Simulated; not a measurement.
CH3 on the 1x1 (0001) surface of hcp Co, ferromagnetic, one in a 2x2 cell: adsorption energies (eV for each) against CH4(g) − ½ H2(g) (plane waves, PAW). Structures relaxed with PBE; the other functionals are single points on them, with slab and gas at the same level. No dispersion, zero-point or thermal terms. Rows are starts at which the adsorbate stayed.

Slab: 20 atoms, 6.0 Å thick at the start under the adsorbate (thin: gaps and levels are the slab's own); k 7x7x1, smearing 0.1 eV, dipole-corrected; 8 atoms held, the rest relaxed; each run with such symmetry as its start has; spin-polarised, no spin-orbit, no U, no dispersion correction.

```
site                                     PBE  RPBE
--------------------------------------  ----  ----
top Co                                  0.98     ?
hollow Co-Co-Co                         0.53     ?
hollow Co-Co-Co over Co at depth 2.0 Å  0.53     ?
```

Problem. Some entries are withheld; supply them.

Solution. 
- top Co, RPBE: 1.17
- hollow Co-Co-Co, RPBE: 0.88
- hollow Co-Co-Co over Co at depth 2.0 Å, RPBE: 0.87

RPBE moves the energies by 0.29 eV on average against PBE and the two lowest sites lie within 0.02 eV at both levels.

The program is a quantum-chemistry and plane-wave code.
